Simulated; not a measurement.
Consider HgS (space group P3_221, No. 154; made of chains).

```
HgS
1.0
    4.13867     0.00000     0.00000
   -2.06933     3.58419     0.00000
    0.00000     0.00000     9.40786
Hg S
3 3
Direct
  0.71009   0.00000   0.66667
  0.00000   0.71009   0.33333
  0.28991   0.28991   0.00000
  0.49985   0.00000   0.16667
  0.00000   0.49985   0.83333
  0.50015   0.50015   0.50000
```

Levels (PAW): PBEsol (420 eV, no spin-orbit coupling); r2SCAN (500 eV, without spin-orbit coupling).

The geometry is relaxed with PBEsol.

- PBEsol smallest direct gap: 1.26 eV
- PBEsol pressure: 0.00 GPa
- PBEsol band gap: 1.23 eV

### Question
How does going to r2SCAN change the smallest direct gap, pressure and band gap?

### Answer
The smallest direct gap increases by 0.35 eV (1.26 eV → 1.61 eV); the pressure goes from zero to 2.01 GPa; the band gap goes up by 0.34 eV to 1.57 eV.

Single points use the geometry relaxed with PBEsol. Their cutoffs differ, which shifts pressures a little. Spin-orbit coupling, missing from the scalar runs, can matter with Hg. Stability against distortions was not tested. No dispersion term is included in the PBEsol runs.
